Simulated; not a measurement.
## ZnSe under a change: tensor shear ε_xy = +2.00 %

The reference is ZnSe in the zinc blende structure (space group F-43m, No. 216; a = 5.7330 Å). Axes: x, y, z lie along the cube axes.

Now apply this change: a pure shear with ε_xy = ε_yx = 0.0200; the atoms relax in the strained cell.

Level of theory: PBE, without spin-orbit coupling. k-mesh 10×10×10 (Γ-centred); smearing 0.05 eV (Fermi–Dirac).

The volume per atom hardly moves (23.55 Å³ against 23.54 Å³) and the space group becomes Imm2 (No. 44) (base: F-43m (No. 216)). The shortest interatomic distance falls by 0.011 Å (2.482 Å → 2.471 Å) and the energy goes up by 4.4 meV/atom. The band gap falls by 0.12 eV, from 1.15 eV to 1.03 eV and the gap character remains direct at Γ. The valence-band top at Γ (three highest levels, from the VBM) goes from 0.00, 0.00, 0.00 eV to 0.00, -0.13, -0.21 eV and the valley order (the lowest conduction-band minima on the path, energy above the VBM, named in the base's zone) becomes Γ 1.03 eV; L along [1-1-1] 2.23 eV; L along [111] 2.51 eV (base: Γ 1.15 eV; L along ⟨111⟩ 2.49 eV). The stress (xx, yy, zz, yz, xz, xy; compression positive) is (0.03, 0.03, -0.01, 0.00, 0.00, -1.49) GPa.

Cost of the whole job for the changed cell (relaxation, final SCF and bands): very roughly 70 core-seconds.

No phonon test of stability was made. Labels are those of the standard path for the cell's own space group.
